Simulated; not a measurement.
# SnTe: response to strain

Start from SnTe in the rock salt structure (space group Fm-3m, No. 225; a = 6.409 Å). Axes: x, y, z lie along the cube axes.

Strains are applied to the cell and any free atomic positions relax; under biaxial strain the out-of-plane vector relaxes too; under stress the whole cell relaxes.

Levels (PAW): PBE (420 eV, spin-orbit coupling left out); r2SCAN (500 eV, without spin-orbit coupling).

The base cell above is that of PBE; each level relaxes its own structures.

Notes on the quantities. energy relative to the base: free energy F.

```tsv
case	energy relative to the base, PBE	energy relative to the base, r2SCAN
biaxial strain +1.55 %, plane normal [001], relaxed out of plane	+5.5 meV/atom	+5.9 meV/atom
biaxial strain −3.24 %, plane normal [111], relaxed out of plane	+14 meV/atom	+15 meV/atom
biaxial strain +0.63 %, plane normal [111], relaxed out of plane	+0.5 meV/atom	+0.6 meV/atom
isotropic strain +1.49 %	+7.8 meV/atom	+8.4 meV/atom
isotropic strain +1.72 %	+10 meV/atom	+11 meV/atom
isotropic strain +2.01 %	+14 meV/atom	…
uniaxial strain ε_yy = −2.32 %	+7.1 meV/atom	…
uniaxial strain ε_yy = −0.85 %	+0.9 meV/atom	…
uniaxial strain ε_yy = −0.13 %	0.0 meV/atom	0.0 meV/atom
strain tensor (xx, yy, zz, yz, xz, xy) = (+1.27, +0.82, −0.71, +1.22, +0.28, +0.02) %	+4.2 meV/atom	…
tensor shear ε_xz = +1.43 %	+1.4 meV/atom	…
uniaxial stress, 1 GPa compression along z	+0.8 meV/atom	…
```

Problem. What belongs in the blanks?

Solution. 
- isotropic strain +2.01 %, energy relative to the base, r2SCAN: +15 meV/atom
- uniaxial strain ε_yy = −2.32 %, energy relative to the base, r2SCAN: +7.5 meV/atom
- uniaxial strain ε_yy = −0.85 %, energy relative to the base, r2SCAN: +1.0 meV/atom
- strain tensor (xx, yy, zz, yz, xz, xy) = (+1.27, +0.82, −0.71, +1.22, +0.28, +0.02) %, energy relative to the base, r2SCAN: +4.6 meV/atom
- tensor shear ε_xz = +1.43 %, energy relative to the base, r2SCAN: +1.5 meV/atom
- uniaxial stress, 1 GPa compression along z, energy relative to the base, r2SCAN: +0.7 meV/atom

The two levels differ by at most about 1.0 meV/atom. They put the cases in the same order.

Beyond what the load breaks, stability against distortions was not tested. The final runs are not spin-polarised.
